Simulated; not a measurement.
SnO2 (P4_2/mnm), the program with PBEsol, rigid bands: band gap 0.92 eV, N_c = 1.91e18 cm⁻³ and N_v = 4.73e19 cm⁻³ at 300 K, conductivity masses along z (a = (4.77, 0.00, 0.00) Å; b = (0.00, 4.77, 0.00) Å; c = (0.00, 0.00, 3.21) Å) of 0.176 mₑ (electrons) and 1.97 mₑ (holes). Take k_BT = 0.02585 eV.

### Question
A film of it is 8 nm thick, with its normal along the direction named. Estimate the confinement energies in an infinite well.

### Answer
ħ²π²/(2m t²) = 0.376 eV·nm²/(m/mₑ × t²) gives 33.4 meV for electrons and 2.98 meV for holes, so the gap would widen to about 0.96 eV. Finite barriers and nonparabolic bands lower this, and with several valleys or bands the heaviest mass along the normal sets the lowest level, not this average.

### Question
Find the intrinsic carrier density and the intrinsic Fermi level.

### Answer
n_i = √(N_c N_v) exp(−E_g/2k_BT) = 9.50e18 × exp(−17.79) = 1.8e11 cm⁻³. The level lies (k_BT/2) ln(N_v/N_c) = 41 meV from mid-gap (positive towards the conduction band). Each 0.1 eV added to the gap lowers n_i by a factor of 6.9.

### Question
What thermal injection velocity √(2k_BT/πm) limits a ballistic channel along the direction named?

### Answer
1.28e7 cm/s for electrons and 3.83e6 cm/s for holes, a ratio of √(m_h/m_e) = 3.35, for dilute carriers.

Rigid, parabolic bands with the computed gap. PBEsol puts the gap of SnO2 far below the measured one, so the real intrinsic carrier density is many orders of magnitude lower than found here. The masses take one relaxation time for all states. Spin-orbit coupling is left out; where it splits the top of the valence band, N_v and the p-type Seebeck coefficient come out somewhat high without it.
